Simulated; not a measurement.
Starting geometry of a relaxation of a model of amorphous alumina (Al₃₆O₅₄), as a machine-learned potential (CHGNet) left it. It is a model cell: composition and starting density were chosen by hand, and all elements were melted together.

```
Al2O3
1.0
    9.73920     0.00000     0.00000
    0.00000     9.73920     0.00000
    0.00000     0.00000     9.73920
Al O
36 54
Direct
  0.01724   0.88114   0.25080
  0.25354   0.10584   0.41675
  0.14827   0.34869   0.53891
  0.56256   0.65795   0.98427
  0.33719   0.55466   0.76221
  0.90015   0.49375   0.56175
  0.76056   0.04996   0.38059
  0.19167   0.24778   0.03323
  0.04847   0.48187   0.82233
  0.85673   0.84137   0.01135
  0.70030   0.16320   0.91687
  0.10992   0.95111   0.95785
  0.96711   0.60244   0.28373
  0.74658   0.36068   0.33242
  0.68441   0.24567   0.62969
  0.12623   0.75681   0.74843
  0.21695   0.64825   0.06072
  0.45619   0.65193   0.26536
  0.30600   0.93790   0.18828
  0.80172   0.44854   0.03988
  0.60999   0.90900   0.11606
  0.42561   0.81013   0.69743
  0.66734   0.64597   0.52460
  0.19796   0.40994   0.26176
  0.52182   0.16139   0.21381
  0.19501   0.02842   0.67898
  0.41702   0.29064   0.72309
  0.39298   0.02203   0.89530
  0.83254   0.67297   0.78555
  0.92955   0.17779   0.14827
  0.45155   0.40452   0.41562
  0.66199   0.92862   0.65199
  0.93889   0.80494   0.51644
  0.23206   0.81718   0.45933
  0.99438   0.21430   0.76707
  0.47176   0.38108   0.02235
  0.52666   0.94845   0.77581
  0.51268   0.31763   0.56585
  0.57044   0.31605   0.29332
  0.04477   0.45598   0.42212
  0.40396   0.41274   0.86010
  0.08917   0.87250   0.60430
  0.89668   0.52862   0.90999
  0.28551   0.70111   0.63054
  0.37426   0.08908   0.27551
  0.88980   0.92958   0.38818
  0.09373   0.31747   0.89685
  0.25985   0.88789   0.81582
  0.06476   0.05845   0.81262
  0.62477   0.48283   0.01680
  0.82095   0.26406   0.02610
  0.44393   0.93040   0.05072
  0.58462   0.22870   0.78610
  0.10951   0.54762   0.16671
  0.33594   0.52079   0.33128
  0.00028   0.62667   0.68948
  0.12662   0.16270   0.56343
  0.31893   0.34592   0.11640
  0.31751   0.97081   0.54174
  0.00275   0.37539   0.67077
  0.73014   0.98833   0.99783
  0.74263   0.56019   0.66900
  0.27588   0.41938   0.65004
  0.84491   0.64534   0.44669
  0.78101   0.35614   0.50980
  0.15923   0.97860   0.31842
  0.99568   0.81228   0.88921
  0.81610   0.83090   0.66148
  0.39490   0.61163   0.08012
  0.57315   0.56036   0.39649
  0.63114   0.01842   0.25866
  0.24149   0.07312   0.02038
  0.17992   0.82653   0.09404
  0.72685   0.73486   0.92334
  0.08374   0.26485   0.18016
  0.90914   0.75281   0.16731
  0.07279   0.74001   0.37995
  0.97483   0.00248   0.09792
  0.18630   0.60492   0.87400
  0.81806   0.18358   0.76143
  0.54129   0.20184   0.03594
  0.27229   0.29414   0.40221
  0.32447   0.14130   0.76890
  0.56580   0.79250   0.56888
  0.68510   0.07471   0.54346
  0.59877   0.73474   0.16042
  0.35715   0.79941   0.31573
  0.83053   0.19625   0.29909
  0.46850   0.67345   0.81984
  0.83485   0.47521   0.21923
```

Level of theory: PBE, scalar-relativistic without spin-orbit coupling (plane waves to 420 eV, PAW). Sampling: the zone centre alone; Fermi-Dirac width 0.02 eV; no spin polarisation. The cell is held.

Cut-offs for bonds: Al-Al 2.66 Å, Al-O 2.44 Å, O-O 1.58 Å. Two cations that share two anions don't count as bonded, nor two that share one unless they lie closer than Al-Al 2.59 Å.

**Question.** What does the relaxation do?

**Answer.** The energy falls by 1 meV/atom in 7 steps, and the largest force component goes from 0.29 to 0.007 eV/Å. The run converged. Stress components of up to 4.3 GPa stay. Mean coordination at one set of cut-offs (metal atoms count anions alone where O, N, F or Cl are present): Al 5.03 to 4.97, O 3.35 to 3.31.

**Question.** Which 12 atoms move most, and how (Å, apart from the cell's own change and a common shift)?

**Answer.** 
```json
[
 {"atom": "O57", "dx": "-0.17", "dy": "0.09", "dz": "0.24"},
 {"atom": "O82", "dx": "-0.20", "dy": "-0.07", "dz": "-0.02"},
 {"atom": "Al35", "dx": "0.06", "dy": "-0.04", "dz": "-0.15"},
 {"atom": "Al24", "dx": "0.08", "dy": "-0.08", "dz": "-0.11"},
 {"atom": "Al31", "dx": "0.12", "dy": "0.06", "dz": "0.02"},
 {"atom": "O55", "dx": "0.06", "dy": "-0.11", "dz": "-0.06"},
 {"atom": "O70", "dx": "-0.06", "dy": "0.08", "dz": "0.08"},
 {"atom": "O40", "dx": "-0.10", "dy": "0.07", "dz": "0.03"},
 {"atom": "O59", "dx": "-0.07", "dy": "0.10", "dz": "-0.03"},
 {"atom": "Al14", "dx": "0.10", "dy": "-0.06", "dz": "-0.01"},
 {"atom": "Al36", "dx": "0.05", "dy": "-0.07", "dz": "-0.08"},
 {"atom": "Al8", "dx": "0.03", "dy": "-0.03", "dz": "-0.10"}
]
```
